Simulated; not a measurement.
## Worked sum: formation energy of the neutral 4 Sc_Al in AlN (wurtzite, P6₃mc)

This concerns the formation energy of the neutral 4 Sc_Al in AlN (wurtzite, P6₃mc). Reaction: 32 AlN (wurtzite) + 4 Sc (hcp) → cell A + 4 Al (fcc).

A: a supercell of 64 sites of AlN (wurtzite, P6₃mc) with two times Sc on an Al site (4 N at 1.99–2.07 Å); Sc on an Al site (4 N at 2.02–2.06 Å); Sc on an Al site (4 N at 1.99–2.08 Å); the closest two of these centres are 3.1 Å apart, the farthest 6.2 Å; spin state with PBE: run without spin.

The program with PAW potentials; structures come from PBE relaxations, nuclei static, no net charge. The program runs with its default PAW set. Other levels take these structures. The lattices are those relaxed with PBE, so at other levels the solids can be strained, which adds to the spread. Larger cells are relaxed from a start prepared with the learned potential CHGNet, on a coarser mesh till forces fall under 0.03 eV/Å, which some starts already meet. A dispersion term (D3(BJ), or D4 for r2SCAN) was computed beside these levels and is taken off wherever the name lacks it. The cell is small for its defects, so this is an ordered compound on the host's lattice rather than an isolated defect. The value holds for the reservoirs listed; other chemical potentials shift it.

Total energies of the cells in eV, at zero smearing width. They compare only within one column; the weights balance every element.

```
cell            atoms  weight           PBE          RPBE
--------------  -----  ------  ------------  ------------
A: AlN:4 Sc_Al     64      +1  -35968.34931  -36113.31939
Al (fcc)            1      +4    -537.50370    -540.44257
AlN (wurtzite)     64      −1  -29576.12717  -29715.97976
Sc (hcp)            2      −2   -4271.62071   -4280.30666
```

PBE: (-35968.34931) + 4 × (-537.50370) − (-29576.12717) − 2 × (-4271.62071) = 1.004 eV.

RPBE: (-36113.31939) + 4 × (-540.44257) − (-29715.97976) − 2 × (-4280.30666) = 1.503 eV.

What follows from the PBE value: The value above is the Al-rich limit, with Al (fcc) as reservoir. The host forms with -1.37 eV/atom at this level, so before it gives way to its other element Δμ(Al) can go down to -1.37 × 2 = -2.74 eV (other compounds may narrow the range). The defect releases 4 Al, so with Sc still held at hcp Sc the Al-poor limit is 1.00 + 4 × (-2.74) = -9.96 eV. This is only a formal bound: under such N-rich conditions Sc metal would turn into ScN, which lowers the chemical potential of Sc and raises the formation energy.
